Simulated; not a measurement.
# bcc W (0 0 1) on polar orthorhombic HfO2 (1 0 0), 1 Mg on Hf sites of the substrate and one O taken out at each interface (film strained to the substrate, started from cuts of the bulks and a machine-learned relaxation; slabs Hf18Mg2O46 and W30, which can lie off the formulas)

A periodic stack without vacuum, bcc W (0 0 1) on polar orthorhombic HfO2 (1 0 0), 1 Mg on Hf sites of the substrate and one O taken out at each interface (film strained to the substrate, started from cuts of the bulks and a machine-learned relaxation; slabs Hf18Mg2O46 and W30, which can lie off the formulas): substrate slab Hf18Mg2O46, film W30, surface cells [[-1, 1], [-1, -1]] and [[-2, 1], [-1, -2]], film strained by +0.7 and +1.3 %, outermost planes O/O and W/W as cut, which need not be the usual terminations and can put a slab off its formula.

The start was prepared with a machine-learned potential, and the result is one local minimum, with the in-plane cell held and forces under 0.04 eV/Å; the film can end far from its bulk form.

Computed with PBE (plane waves to 420 eV, PAW). Scalar-relativistic, without spin–orbit coupling; the runs are not spin-polarised. Its k-point mesh 4×4×1, Fermi–Dirac width 0.05 eV.

```
Property                                                                                   Result
-------------------------------------------------------------------------------  ----------------
interface area                                                                            51.7 Å²
period                                                                                    24.80 Å
heights between the nearest atoms of the two slabs at the two interfaces         -0.06 and 0.37 Å
O–W contacts across the interfaces within 1.22 times the sum of covalent radii    24, mean 2.08 Å
Hf–W contacts across the interfaces within 1.22 times the sum of covalent radii   16, mean 3.59 Å
Mg–W contacts across the interfaces within 1.22 times the sum of covalent radii    6, mean 3.28 Å
```

```xyz
96
Lattice="7.1918 0.0004 0.0411 -0.0458 7.1908 0.1114 0.7580 1.6122 24.8377" Properties=species:S:1:pos:R:3 pbc="T T T"
Hf     2.1040     7.2985     2.5728
Hf     5.3930     3.6494     2.4969
Hf     3.6177     5.2464     4.8119
Hf     7.3749     1.8270     4.9625
Mg     6.1353     6.6801     2.3350
Hf     1.6437     3.4563     2.1982
Hf     3.5261     1.6832     5.2720
Hf     7.0164     5.3616     5.2266
O      0.2625     7.1606     4.0103
O      4.1945     3.3185     4.2344
O      2.2688     5.2244     3.1006
O      5.5946     0.7918     0.8940
O      1.6688     4.2742     0.2118
O      3.7002     3.1717     1.5518
O      0.6212     6.7677     1.2553
O      3.2182     6.7448     0.9821
O      6.9550     2.6663     1.6613
O      1.8797     1.7921     0.8841
O      5.7128     5.0871     1.1723
O      1.9867     1.9350     3.6232
O      5.4764     5.4316     3.6902
O      3.5247     7.2021     4.1747
O      0.0204     3.6063     3.9161
Hf     1.8069     7.3379     8.1198
Hf     5.2983     3.7853     7.8819
Hf     3.4425     5.3429    10.4552
Hf     7.1169     2.0490    10.2486
Hf     5.4308     7.2395     7.6107
Hf     1.6554     3.6704     7.5336
Hf     3.3471     1.8101    10.6559
Hf     6.9333     5.4052    10.4919
O      0.3189     7.2402     9.7603
O      4.0660     3.5370     9.6415
O      2.1930     5.3111     8.5975
O      5.8498     1.8037     8.3928
O      5.5538     1.2631     5.6207
O      1.8483     4.9296     5.7836
O      3.6283     3.2061     6.8864
O      0.1427     6.7144     6.9116
O      3.4993     7.3809     6.9589
O      6.9906     3.5960     6.5742
O      1.6269     1.7292     6.2838
O      5.1738     5.3942     6.2658
O      1.8257     2.0633     8.9028
O      5.3369     5.6392     8.9024
O      3.3054     7.2954     9.6785
O      7.1635     3.8583     9.1829
Mg     2.3353     7.7242    14.0997
Hf     5.2917     3.9234    13.2714
Hf     5.1206     7.5036    13.0108
Hf     1.5440     3.7238    12.9957
O      0.4798     7.7154    14.7763
O      4.4891     3.9665    15.2053
O      1.9165     5.4612    14.2443
O      5.5773     2.0465    13.6115
O      5.4142     1.3980    11.0736
O      1.6062     5.2622    11.3661
O      3.5296     3.7509    12.1903
O      3.2514     7.6367    12.3674
O      6.8155     3.7366    11.8344
O      1.4953     2.1137    11.5608
O      5.1930     5.7879    11.5342
O      2.4168     2.5389    14.4776
O      6.1881     5.9037    13.8115
O      4.0921     7.1487    14.8052
O      7.1428     3.8138    14.5943
W      5.3256     1.8571    17.9824
W      6.7490     6.1874    17.9797
W      2.4312     7.6585    18.0599
W      3.8544     4.8044    18.0450
W      1.0981     3.3407    17.9510
W      4.5155     6.9748    16.6306
W      6.0510     3.9348    16.4928
W      0.2969     5.7448    15.1511
W      3.1776     2.7485    16.3335
W      7.5578     1.1308    16.5561
W      5.3317     1.8580    21.1082
W      6.7605     6.1486    21.1617
W      2.4067     7.5871    21.2198
W      3.8781     4.7300    21.1707
W      0.9982     3.3077    21.1590
W      4.5912     6.9026    19.6746
W      6.0386     4.0315    19.5825
W      1.7245     5.4681    19.6253
W      3.1531     2.5842    19.5431
W      7.4655     8.3452    19.7134
W      5.2242     1.8609    24.2694
W      6.6258     6.1363    24.1670
W      2.4240     7.8342    24.3536
W      3.9056     4.4539    24.3443
W      0.8683     2.9925    24.6222
W      4.5918     6.8307    22.7475
W      6.0529     3.9772    22.7574
W      1.7380     5.4338    22.8784
W      3.1399     2.5792    22.6257
W      7.4235     8.2837    22.8360
```
